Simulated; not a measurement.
Take BN in the zinc blende structure (space group F-43m, No. 216; a = 3.6247 Å) as the base. Axes: x, y, z lie along the cube axes.

The values are results of PBE (PAW; 420 eV plane waves; no SOC), not measurements.

Before the change:

| Quantity | Result |
|---|---|
| Smallest direct gap | 8.79 eV |

The change: tensile biaxial strain of 2.08 % in the plane normal to [111], as in epitaxy on a mismatched substrate; the out-of-plane cell vector and the atoms relax.

Question: Predict the new smallest direct gap, in-plane stress, hole mass and out-of-plane strain.

Answer: The smallest direct gap decreases by 0.43 eV (8.79 eV → 8.36 eV); the mean in-plane stress (compression positive) amounts to -19.3 GPa; the hole mass comes out as 0.27 mₑ out of plane, 1.3 mₑ in plane (at Γ); the out-of-plane strain comes out as -0.33 %.

Effective masses come from finite differences of ±0.01 Å⁻¹. Whether these cells are dynamically stable was not tested.
